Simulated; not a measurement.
Start from TiN in the rock salt structure (space group Fm-3m, No. 225; a = 4.205 Å; relaxed with 0.1 eV smearing). Axes: x, y, z lie along the cube axes.

All numbers come from PBEsol, spin-orbit coupling left out.

It is then changed as follows: every lattice vector is stretched by 2.94 %; the atoms relax in the strained cell.

Q: Predict the stress tensor and what it implies for the stiffness.

A: Stress of the strained cell less that of the base (GPa, compression positive):
```
  -21.6     0.0     0.0
    0.0   -21.6     0.0
    0.0     0.0   -21.6
```

Then B = −ΔP/(ΔV/V₀) with ΔV/V₀ = 0.0908 gives secant stiffness values (nonlinear terms included at this strain): B ≈ 238 GPa.

As a check, the harmonic strain energy −½ V₀ Δσ:ε is 55 meV/atom; the computed energy rise is 61 meV/atom.

Stability against distortions was not tested. The final runs are not spin-polarised.
